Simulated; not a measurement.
Start from ZnS in the wurtzite structure (space group P6_3mc, No. 186; a = 3.782 Å, c = 6.208 Å).

It is then changed as follows: Cd takes the place of Zn on all its sites; the structure is relaxed again.

Levels (PAW): PBEsol (420 eV, without spin-orbit coupling); r2SCAN (500 eV, without spin-orbit coupling); HSE06 (420 eV, no spin-orbit coupling).

At the geometry relaxed with PBEsol, these levels gave the following band gaps, in shuffled order: (a) 1.70 eV, (b) 2.26 eV, (c) 1.09 eV.

### Question
Match each gap to its level.

### Answer
(a) r2SCAN; (b) HSE06; (c) PBEsol.

Single points use the geometry relaxed with PBEsol. No phonon test of stability was made.
